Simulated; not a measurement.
Start from Ca in the fcc (Cu type) structure (space group Fm-3m, No. 225; a = 5.568 Å; relaxed with 0.1 eV smearing). Axes: x, y, z lie along the cube axes.

Method: r2SCAN/PAW, spin-orbit coupling left out.

A first run, uniaxial strain ε_zz = −1.75 %, gives secant values C11 ≈ 23 GPa and C12 ≈ 16 GPa from its stress. A second run applies biaxial strain −1.10 %, plane normal [001], relaxed out of plane.

### Question
What does linear elasticity predict for −ε⊥/ε∥ in the second run, and what does the run give?

### Answer
Linear elasticity: 2 C12/C11 = 1.39. The run gives 1.29; any difference comes from nonlinear terms at these strains and numerical noise.

Whether these cells are dynamically stable was not tested.
